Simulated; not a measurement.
The reference is Pd in the fcc (Cu type) structure (space group Fm-3m, No. 225; a = 3.9455 Å; relaxed with 0.1 eV smearing). Axes: x, y, z lie along the cube axes.

Computed with PBE (plane waves to 420 eV, PAW, no spin-orbit coupling).

Modification: compressive biaxial strain of 1.67 % in the plane normal to [111], as in epitaxy on a mismatched substrate; the out-of-plane cell vector and the atoms relax.

**Question.** How does this affect the out-of-plane strain?

**Answer.** The out-of-plane strain amounts to +1.53 %.

**Question.** Estimate the effect on the in-plane stress.

**Answer.** The mean in-plane stress (compression positive) comes out as +5.2 GPa.

**Question.** Estimate the effect on the energy relative to the base.

**Answer.** The energy goes up by 7.9 meV/atom.

No phonon test of stability was made. All final runs are without spin polarisation.

The program is a first-principles code.
